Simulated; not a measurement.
Take ZnTe in the zinc blende structure (space group F-43m, No. 216; a = 6.179 Å) as the base.

It is then changed as follows: a hydrostatic pressure of 4.2 GPa.

Levels (PAW): PBE (420 eV, no spin-orbit coupling); HSE06+SOC (420 eV, with spin-orbit coupling).

The geometry is relaxed with PBE.

| Quantity | Result |
|---|---|
| PBE band gap | 1.46 eV |
| PBE valence-band top at Γ | 0.00, 0.00, 0.00 eV |

With HSE06+SOC at the same geometry, the band gap rises by 0.73 eV (1.46 eV → 2.19 eV); the valence-band top at Γ (three highest Kramers pairs, from the VBM) becomes 0.00, 0.00, -0.99 eV (PBE: 0.00, 0.00, 0.00 eV). The threefold valence maximum splits by Δso ≈ 0.99 eV.

Single points use the geometry relaxed with PBE. The spin-orbit shifts are approximate. Spin-orbit coupling, missing from the scalar runs, can matter with Te. Load acts through the strain it causes; cell and atoms are relaxed under it. No phonon test of stability was made. Tetrahedral semiconductors of this kind turn to denser phases somewhere between about 1 and 50 GPa; those were not computed, so compressed cells here can lie past the real transition.
